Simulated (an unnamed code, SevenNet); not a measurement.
For WO3 (P6/mmm, No. 191, 12 atoms in the cell; start mp-545665; a measured phase of this formula has another space group), the machine-learned potential SevenNet-0 (trained on PBE and PBE+U data) gives:

lattice parameter a: 7.506 Å
c axis length: 3.861 Å

**Question.** What does PBE-D3(BJ) (unnamed code, PAW) give for the same quantities?

**Answer.** 
- lattice constant a: 7.421 Å (drops by 1.1 %)
- lattice parameter c: 3.817 Å (shrinks by 1.1 %)

Changes are worked out from the printed values.

Unless a cell is named, each level is at its own relaxed cell (SevenNet-0 15.70, PBE-D3(BJ) 15.17 Å³/atom).

Levels without +SOC leave out spin–orbit coupling, which shifts energies and cells of such heavy elements.

Caveats: a distance lies near a switch of the dispersion term, which can move the cell (PBE-D3(BJ)); the relaxation could not lower the start's symmetry, so the cell can be a saddle point above a distorted one (SevenNet-0, PBE-D3(BJ)). The unnamed code's density-functional and Hartree–Fock values are scalar-relativistic unless marked +SOC, with PAW data made under PBE.

A start named mp-… is a Materials Project structure, which need not be a measured phase.
